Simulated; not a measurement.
The reference is Ta$_{2}$Se (space group P4/nmm, No. 129; a = 3.367 Å, c = 10.001 Å; layered, stacked along the Cartesian z axis). Axes: x, y, z lie along a, b, c of the conventional cell.

The values are results of r2SCAN+rVV10 (PAW; 500 eV plane waves; scalar-relativistic without spin-orbit coupling), not measurements.

Base values:

- Pressure: 0.0 GPa

Now apply this change: the cell is compressed by 0.38 % along z with no lateral relaxation, atoms relaxed at fixed cell.

What happens to the energy relative to the base?

The energy is nearly the same.

How does this affect the pressure?

The pressure (mean of the normal stresses, compression positive) goes from zero to 0.2 GPa.

Without a gap, meshes like the base's 14×14×5 leave anisotropic stresses uncertain by several tenths of a GPa, and small strain energies with them. The cells carry an imposed strain or load. No phonon test of stability was made. All final runs are without spin polarisation.
